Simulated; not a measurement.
## H on the 1x1 (0001) surface of hexagonal WC (cut with top plane W), one in a 2x2 cell, started at the site 'bridge W-W (span 2.9 Å)'

Host crystal: hexagonal WC, a metal or without a clear band gap (PBE).

All values below come from r2SCAN, at the PBE geometry (plane waves to 500 eV, PAW).

Model: 29-atom slab, 8.4 Å thick at the start under the adsorbate (thin: gaps and levels are the slab's own), 6x6x1 mesh, Fermi-Dirac 0.1 eV, dipole correction, single point; on the structure that PBE left under its start's symmetry; no spin, no spin-orbit, no U, no dispersion correction. At the end it is bonded to 3 W. In PBE it is, or lies within 0.03 eV of, the lowest of the starts that converged; the order may differ at this level.

```yaml
adsorption energy against ½ H2(g) at the same level: -0.99 eV
work_function_of_the_top_face: 4.61 eV
change_of_the_work_function: -0.46 eV
change_of_the_step_from_the_bottom_to_the_top_vacuum_level_against_the_clean_slab: -0.44 eV
height of the binding atom over the mean of the host atoms within 0.3 Å of the top one: 0.962 Å
nearest_host_atoms_of_the_binding_atom: W at 1.97 Å, W at 1.97 Å, W at 1.97 Å
note: in the relaxation the adsorbate left its starting site by 0.8 Å
cost: very roughly 4 core-minutes
```

A negative adsorption energy means that the adsorbate is more stable on the surface than in its reference.
